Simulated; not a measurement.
# Stacking variants in As

The parent structure is As in the A7 type structure (space group R-3m, No. 166; layered).

```
As
1.0
    1.88053     1.08572     3.57784
   -1.88053     1.08572     3.57784
    0.00000    -2.17144     3.57784
As
2
Direct
  0.22600   0.22600   0.22600
  0.77400   0.77400   0.77400
```

Each stacking is fully relaxed; shifts [u, v] are in units of the layer's in-plane vectors (at 120° in hexagonal layers), while a₁, a₂ are such vectors taken at 60°.

Level of theory: r2SCAN+rVV10, no spin-orbit coupling.

Notes on the quantities. energy relative to the base: σ→0; to 0.01 eV only: unlike meshes or grids.

| change | energy relative to the base | band gap | shortest interatomic distance |
|---|---|---|---|
| base | 0.00 eV/atom | zero | 251.7 pm |
| two layers a cell, second turned by 180° and shifted by 2(a₁+a₂)/3, start P6_3/mmc | +0.05 eV/atom | 0.99 eV | 247.3 pm |
| one layer a cell, next layer shifted by (a₁+a₂)/3, start R-3m | +0.04 eV/atom | 0.93 eV | 247.3 pm |
| one layer a cell, next layer shifted by [0, 0], start P-3m1 | 0.00 eV/atom | zero | 248.1 pm |
| two layers a cell, second turned by 180° and shifted by [0, 0], start P6_3mc | 0.00 eV/atom | zero | 248.6 pm |
| two layers a cell, second shifted by (a₁+a₂)/3, start P-3m1 | +0.03 eV/atom | 0.33 eV | 247.8 pm |

Whether these cells are dynamically stable was not tested.
